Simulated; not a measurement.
The structure below was relaxed with r2SCAN, spin-orbit coupling left out, earlier PAW set, at pressure 45 GPa.

Space group P4mm (No. 99); a = 3.777 Å, b = 3.777 Å, c = 3.800 Å, α = 90.00°, β = 90.00°, γ = 90.00°

```
atom  site  symmetry       x       y       z
----  ----  --------  ------  ------  ------
Nb      1b       4mm  0.5000  0.5000  0.4414
K       1a       4mm  0.0000  0.0000  0.9255
O       1b       4mm  0.5000  0.5000  0.9246
O       2c      2mm.  0.0000  0.5000  0.4073
```

**Question.** Write out a cell with all atoms.

**Answer.** 
```xyz
5
Lattice="3.7767 0.0000 0.0000 0.0000 3.7767 0.0000 0.0000 0.0000 3.8004" Properties=species:S:1:pos:R:3 pbc="T T T"
Nb     1.8883     1.8883     1.6774
K      0.0000     0.0000     3.5172
O      1.8883     1.8883     3.5139
O      1.8883     0.0000     1.5478
O      0.0000     1.8883     1.5478
```
This is the conventional cell.

Load acts through the strain it causes; cell and atoms are relaxed under it. Whether these cells are dynamically stable was not tested. Competing high-pressure phases were not computed. The cell was made from KNbO3 (space group P4mm, No. 99) by this change: pressure 45 GPa. This is not the structure that KNbO3 has at room temperature and ambient pressure.
